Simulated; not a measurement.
Consider InSb in the zinc blende structure (space group F-43m, No. 216).

```
InSb
1.0
    0.00000     3.31757     3.31757
    3.31757     0.00000     3.31757
    3.31757     3.31757     0.00000
In Sb
1 1
Direct
  0.00000   0.00000   0.00000
  0.25000   0.25000   0.25000
```

Cartesian axes are those of the cell as printed.

All numbers come from DFT with PBE, PAW potentials and a 420 eV plane-wave cutoff, scalar-relativistic without spin-orbit coupling.

Base values:

- Band gap: zero

The change: biaxial strain −2.08 %, plane normal [111], relaxed out of plane (Cartesian); in-plane vectors clamped, the third vector and the atoms free.

Task: Predict the new band gap.

Result: The band gap remains zero.

Task: What happens to the energy relative to the base?

Result: The energy rises by 8.2 meV/atom.

With Sb present, leaving out spin-orbit coupling can change the band edges. No phonon test of stability was made. All final runs are without spin polarisation. A zero or small gap of InSb can be the functional's error rather than a property of the material.
